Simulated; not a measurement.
## Alloy series in Ag

Take Ag in the fcc (Cu type) structure (space group Fm-3m, No. 225; a = 4.105 Å) as the base.

The other end (x = 1) is Rh in the fcc (Cu type) structure (space group Fm-3m, No. 225): 13.72 Å³/atom, gap zero.

Rh replaces a fraction x of Ag; each row is one arrangement (x, atoms in the cell, starting space group or random), fully relaxed.

Calculations: r2SCAN, without spin-orbit coupling.

Notes on the quantities. mixing energy: to 0.01 eV only: unlike meshes or grids; deviation of the volume from the linear: Vegard-type) interpolation.

```tsv
change	shortest interatomic distance	density	mixing energy	deviation of the volume from the linear
base	5.486 bohr	10.36 g/cm³	–	–
x(Rh) = 0.25, 4 atoms, Pmmm	5.227 bohr	10.87 g/cm³	+0.18 eV/atom	-0.6 %
x(Rh) = 0.333, 3 atoms, Immm	5.160 bohr	11.02 g/cm³	+0.26 eV/atom	-0.6 %
x(Rh) = 0.5, 4 atoms, I4_1/amd	5.240 bohr	11.39 g/cm³	+0.31 eV/atom	-1.0 %
x(Rh) = 0.667, 3 atoms, I4/mmm	4.914 bohr	11.59 g/cm³	+0.18 eV/atom	+0.4 %
x(Rh) = 0.75, 4 atoms, I4/mmm	5.170 bohr	11.94 g/cm³	+0.24 eV/atom	-0.9 %
x(Rh) = 0.75, 4 atoms, Pmmm	4.953 bohr	11.88 g/cm³	+0.20 eV/atom	-0.4 %
x(Rh) = 0.75, 4 atoms, C2/m	?	11.91 g/cm³	+0.20 eV/atom	-0.6 %
```

Complete the table.


- x(Rh) = 0.75, 4 atoms, C2/m, shortest interatomic distance: 5.023 bohr

These are small ordered cells, not random alloys; other orderings at the same x differ. Stability against distortions was not tested. The final runs are not spin-polarised. An odd electron count without spin: Ag2Rh and AgRh2. Ag3Rh, Ag2Rh, AgRh and AgRh2 have a high density of states at the Fermi level and may be magnetic at this level.
